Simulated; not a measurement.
Base system: GaP in the zinc blende structure (space group F-43m, No. 216; a = 5.506 Å).

Level of theory: PBE, no spin-orbit coupling.

One change was made to it. Results:

The hole mass (degenerate bands, along [100]) becomes 0.10, 0.39, 0.39 mₑ (at Γ) (base: 0.098, 0.40, 0.40 mₑ (at Γ)); the width of the top valence band rises by 0.041 eV to 3.32 eV; the lattice parameter a shrinks by 0.016 Å (5.506 Å → 5.490 Å).

### Question
Name the change that was made.
A) pressure 3 GPa
B) pressure 0.7 GPa
C) pressure 1.5 GPa

### Answer
B, pressure 0.7 GPa. For comparison, the hole mass in the other runs: pressure 1.5 GPa gives 0.11, 0.39, 0.39 mₑ (at Γ); pressure 3 GPa gives 0.11, 0.38, 0.38 mₑ (at Γ).

Load acts through the strain it causes; cell and atoms are relaxed under it. Masses are band curvatures over ±0.01 Å⁻¹ around the edge. Stability against distortions was not tested. GaP turns to a denser phase only at pressures far above those applied here.
